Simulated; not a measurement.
Sb on the Si site (Sb_Si) in alpha quartz (start: the Si site; 72-site cell, 2×2×2 Γ-centred sampling), O-rich (Δμ(Si) = -8.33 eV, Δμ(Sb) = -3.92 eV, bounded by SbO2 (C2/c); only phases computed here count, gases as isolated molecules at 0 K). Level of theory: PBE, PAW (plane waves to 420 eV). In charge state −1 (not spin-polarised) the formation energy is 5.06 eV with the Fermi level at the valence-band maximum; take the Fermi level 3.80 eV above it, where this charge is the stable one. The crystal has 2.49 × 10^22 Si sites per cm³.

Task: Estimate the equilibrium concentration at 900 K in the dilute limit, leaving out vibrational entropy and degeneracy. Keep the alpha structure, though real quartz has turned into beta quartz at this temperature.

Result: E_f = 5.06 + (−1)(3.8) = 1.26 eV; kT = 0.0776 eV; c = N exp(−E_f / kT) = 2.49 × 10^22 × exp(−16.2) ≈ 2 × 10^15 cm^-3. An error of 0.2 eV in E_f moves this by a factor of 13, and the strain field reaches the edge of this small cell, so take the result as rough.
